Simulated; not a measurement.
Functionals compared on the (100) surface of rock-salt TaC, Zr on all Ta sites of the top plane (bottom of the slab: a bare face, its two planes held), in the program (plane waves, PAW). The structure was relaxed with PBE; the other rows are single points on it. Cutoff 420 eV (500 eV for r2SCAN).

Slab: 12 atoms, 11.2 Å thick at the start; k 12x12x1, smearing 0.1 eV, dipole-corrected; 4 atoms held, the rest relaxed; symmetry of the start imposed; no spin, no spin-orbit, no U. In PBE it lies 0.05 eV a 1x1 cell over the lowest computed structure of the same composition (Zr on all Ta sites of the second plane). These notes are the PBE run's.

```tsv
functional	work function of the top face (eV)	rough cost of the single point
PBE	3.17	–
RPBE	3.00	very roughly 26 core-seconds
r2SCAN	3.12	around 50 core-seconds (rough)
```

The program is an electronic-structure code.
